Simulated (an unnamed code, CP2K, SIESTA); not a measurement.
One structure in several programs: MoS2 (P6_3/mmc, 6 atoms in the cell)

Band-structure calculation.

```
MoS2
1.0
    3.15039     0.00000     0.00000
   -1.57519     2.72832     0.00000
    0.00000     0.00000    13.03343
Mo S
2 4
Direct
  0.00000   0.00000   0.25000
  0.00000   0.00000   0.75000
  0.33333   0.66667   0.36774
  0.66667   0.33333   0.63226
  0.66667   0.33333   0.86774
  0.33333   0.66667   0.13226
```

Shared settings, as the unnamed code writes them: kpoints.mp_grid.grid = 8 8 2; scf.occupations.method = fixed. Potentials and cutoffs stand in the table.

```tsv
code	model	gap along the path (eV)	smallest direct gap (eV)	cutoff
CP2K	PBE, GPW, DZVP-MOLOPT-SR-GTH basis, GTH-PBE potentials (GTH_POTENTIALS)	1.14	1.75	grid 500 Ry
unnamed code	PBE, PAW files	1.14	1.73	default
SIESTA	GGA PBE, numerical atomic orbitals TZP, PseudoDojo PBE standard norm-conserving potentials (rewritten from UPF to PSML)	1.16	1.73	grid 400 Ry
```

The spread over the programs that give each value: gap along the path within 0.02 eV; smallest direct gap within 0.02 eV.

CP2K and SIESTA use small atom-centred bases, whose incompleteness enters pressures, forces and empty levels differently from a plane-wave cutoff.

In this cell the Mo atoms of neighbouring layers lie directly above each other, unlike ordinary 2H-MoS2, which has the same space group but Mo above S. The gaps belong to this other stacking. The starting cell comes from a database of computed structures (which also holds hypothetical and non-ambient phases and stackings), without a prior relaxation at this level. Its lattice was rescaled by a random factor within 2.5 % of one.

Left out of this page: Quantum ESPRESSO (not drawn, or without a comparable value).

Keys are those of the unnamed code.
